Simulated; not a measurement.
Take BN in the wurtzite structure (space group P6_3mc, No. 186) as the base.

```
BN
1.0
    2.55452     0.00000     0.00000
   -1.27726     2.21228     0.00000
    0.00000     0.00000     4.22456
B N
2 2
Cartesian
  0.00000   1.47485   0.00080
  1.27726   0.73743   2.11308
  0.00000   1.47485   1.58341
  1.27726   0.73743   3.69569
```

All numbers come from Kohn–Sham DFT with the PBE functional, run with PAW and 420 eV plane waves, spin-orbit coupling left out.

Before the change:

| Property | Result |
|---|---|
| Smallest direct gap | 8.23 eV |
| Electron mass | 0.31 mₑ along c, 0.51 mₑ across (at K) |
| Valence-band top at Γ | 0.00, 0.00, -0.26 eV |

It is then changed as follows: an isotropic linear strain of −3.00 %, atoms relaxed at fixed cell.

Problem. What is the mean deformation potential ΔEg/Δln V of the fundamental gap, which is indirect (Γ to K), over this change?

Solution. The mean deformation potential ΔEg/Δln V of the indirect gap (Γ to K) is +2.2 eV: this gap shrinks on compression.

Problem. Predict the new smallest direct gap.

Solution. The smallest direct gap grows by 0.43 eV to 8.66 eV.

Problem. Predict the new electron mass.

Solution. The electron mass goes from 0.31 mₑ along c, 0.51 mₑ across (at K) to 0.29 mₑ along c, 0.49 mₑ across (at K).

Problem. What does the calculation give for the valence-band top at Γ after the change?

Solution. The valence-band top at Γ (three highest levels, from the VBM) changes from 0.00, 0.00, -0.26 eV to 0.00, 0.00, -0.34 eV.

Effective masses come from finite differences of ±0.01 Å⁻¹. No phonon test of stability was made.
